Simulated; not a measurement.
Base system: BaTe in the rock salt structure (space group Fm-3m, No. 225).

```yaml
crystal:
  lattice:
    - [0.00000, 3.53221, 3.53221]
    - [3.53221, 0.00000, 3.53221]
    - [3.53221, 3.53221, 0.00000]
  atoms:
    - { symbol: Ba, position: [0.00000, 0.00000, 0.00000] }
    - { symbol: Te, position: [0.50000, 0.50000, 0.50000] }
```

Cartesian axes are those of the cell as printed.

Method: Kohn–Sham DFT with the PBE functional, run with PAW and 420 eV plane waves, no SOC.

Modification: the cell is stretched by 1.00 % along z with no lateral relaxation, atoms relaxed at fixed cell.

Q: Predict the stress tensor and what it implies for the stiffness.

A: Stress of the strained cell less that of the base (GPa, compression positive):
```
  -0.09    0.00    0.00
   0.00   -0.09    0.00
   0.00    0.00   -0.62
```

Then −Δσ_ii/ε with ε = 0.0100 gives relaxed-ion elastic constants: C33 ≈ 62 GPa.

Stability against distortions was not tested.
